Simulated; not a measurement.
System: Al vacancy in rhombohedral LaAlO3 (charge state -3). The step: one Al atom jumps into the vacancy from a nearby Al site; the atom moves 3.94 Å along (0.34, 0.69, 0.17) of the unit cell; the moving atom starts with neighbours O at 1.83, O at 1.88, O at 1.94, 3 O at 1.95 Å and ends with O at 1.83, O at 1.88, O at 1.94, 3 O at 1.95 Å. A PBE band (plane-wave PAW, the Γ point alone, 120 host sites, 191 SCF runs with any check of the saddle's order, static, no finite-size correction) gives a forward barrier of 6.42 eV. The saddle point's order was not checked. The charge state is imposed; whether it is stable for some Fermi level was not computed. Forms of the defect that were not tried may lie lower.

Single points at the band's start and saddle point can refine it. Rough cost of one point, in units of the band's mean SCF on the same machine:

```
Level                                                     Cost of one point
--------------------------------------------------------  -----------------
PBE, a 2×2×2 k-point mesh shifted by half a step along c           about 10
r2SCAN at 500 eV, the Γ point alone                                 about 3
```

Question: Which of these move the barrier by more than 0.1 eV, and how far does each move it?

Answer: PBE, a 2×2×2 k-point mesh shifted by half a step along c: +0.16 eV; r2SCAN at 500 eV, the Γ point alone: +0.41 eV. Each functional is compared with PBE at the same k-points.

The program is an electronic-structure code.
